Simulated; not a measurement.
```yaml
crystal:
  lattice:
    - [4.07496, 0.00000, 0.00000]
    - [-2.03748, 3.52902, 0.00000]
    - [0.00000, 0.00000, 58.93754]
  atoms:
    - { symbol: Mg, position: [0.00000, 0.00000, 0.00056] }
    - { symbol: S, position: [0.00000, 0.00000, 0.04247] }
    - { symbol: Mg, position: [0.33333, 0.66667, 0.05592] }
    - { symbol: S, position: [0.33333, 0.66667, 0.09780] }
    - { symbol: Mg, position: [0.66667, 0.33333, 0.11127] }
    - { symbol: S, position: [0.66667, 0.33333, 0.15314] }
    - { symbol: Mg, position: [0.00000, 0.00000, 0.16662] }
    - { symbol: S, position: [0.00000, 0.00000, 0.20850] }
    - { symbol: Mg, position: [0.33333, 0.66667, 0.22197] }
    - { symbol: S, position: [0.33333, 0.66667, 0.26385] }
    - { symbol: Mg, position: [0.66667, 0.33333, 0.27733] }
    - { symbol: S, position: [0.66667, 0.33333, 0.31920] }
    - { symbol: Mg, position: [0.00000, 0.00000, 0.33268] }
    - { symbol: S, position: [0.00000, 0.00000, 0.37456] }
    - { symbol: Mg, position: [0.33333, 0.66667, 0.38804] }
    - { symbol: S, position: [0.33333, 0.66667, 0.42991] }
    - { symbol: Mg, position: [0.66667, 0.33333, 0.44340] }
    - { symbol: S, position: [0.66667, 0.33333, 0.48527] }
    - { symbol: Mg, position: [0.00000, 0.00000, 0.49875] }
    - { symbol: S, position: [0.00000, 0.00000, 0.54063] }
    - { symbol: Mg, position: [0.33333, 0.66667, 0.55411] }
    - { symbol: S, position: [0.33333, 0.66667, 0.59599] }
    - { symbol: Mg, position: [0.66667, 0.33333, 0.60948] }
    - { symbol: S, position: [0.66667, 0.33333, 0.65135] }
    - { symbol: Mg, position: [0.00000, 0.00000, 0.66477] }
    - { symbol: S, position: [0.00000, 0.00000, 0.70673] }
    - { symbol: Zn, position: [0.33333, 0.66667, 0.71835] }
    - { symbol: Se, position: [0.33333, 0.66667, 0.76053] }
    - { symbol: Zn, position: [0.66667, 0.33333, 0.77426] }
    - { symbol: Se, position: [0.66667, 0.33333, 0.81643] }
    - { symbol: Zn, position: [0.00000, 0.00000, 0.83023] }
    - { symbol: Se, position: [0.00000, 0.00000, 0.87240] }
    - { symbol: Zn, position: [0.33333, 0.66667, 0.88620] }
    - { symbol: Se, position: [0.33333, 0.66667, 0.92837] }
    - { symbol: Zn, position: [0.66667, 0.33333, 0.94218] }
    - { symbol: Se, position: [0.66667, 0.33333, 0.98431] }
```

Methods: PBE (plane waves to 420 eV, PAW); HSE06 (plane waves to 420 eV, PAW). Geometries and values that name no level are of the first. Spin–orbit coupling is left out; PBE gaps are too small against experiment. Its k-point mesh 9×9×1, Fermi–Dirac width 0.01 eV. HSE06 ran on meshes of its own (6×6×2); its edges and gaps are taken over the mesh and over extra points off it, mostly where PBE has its edges.

Q: This cell holds two materials in layers. Name them, and give its gap and band alignment.

A: A (111) superlattice of 13 double layers of MgS and 5 of ZnSe (both in the zinc blende type), in-plane lattice that of Ge; the cell holds Mg13S13Zn5Se5 (MgS held in this type, which need not be the stable form). Offsets are the edge of ZnSe less that of MgS.
| Quantity | Value |
|---|---|
| strain of bulk MgS held on this lattice, in plane and along the normal | +1.14 %, then -0.84 % |
| strain of bulk ZnSe held on this lattice, in plane and along the normal | +0.52 %, then -0.31 % |
| PBE gap of the superlattice over the mesh and listed points off it | 1.42 eV |
| valence offset, ZnSe less MgS (PBE) | +1.22 eV |
| valence offset, ZnSe less MgS (HSE06 edges on the PBE line-up) | +1.31 eV |
